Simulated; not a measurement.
# Hypothetical P6_3/mmc GeS2, pressure series

Base system: GeS₂ in the 2H-MoS2 type structure (space group P6_3/mmc, No. 194; a = 3.428 Å, c = 10.622 Å; a hypothetical phase, not in the database extracts checked; layered, stacked along the Cartesian z axis).

Cell and atoms are relaxed at each pressure.

Level of theory: PBE-D3(BJ), no spin-orbit coupling, earlier PAW set.

Candidates:
(a) pressure −1 GPa
(b) pressure −2 GPa
(c) pressure 7 GPa
(d) pressure 100 GPa
(e) pressure 50 GPa

Before the change:

The c/a ratio comes out as 3.099.

### Question
Order them by c/a ratio, highest first.

### Answer
(d) pressure 100 GPa (3.557), (e) pressure 50 GPa (3.224), (b) pressure −2 GPa (3.124), (a) pressure −1 GPa (3.108), (c) pressure 7 GPa (3.083)

Load acts through the strain it causes; cell and atoms are relaxed under it. No phonon test of stability was made. No other phases were tried under pressure. All final runs are without spin polarisation.
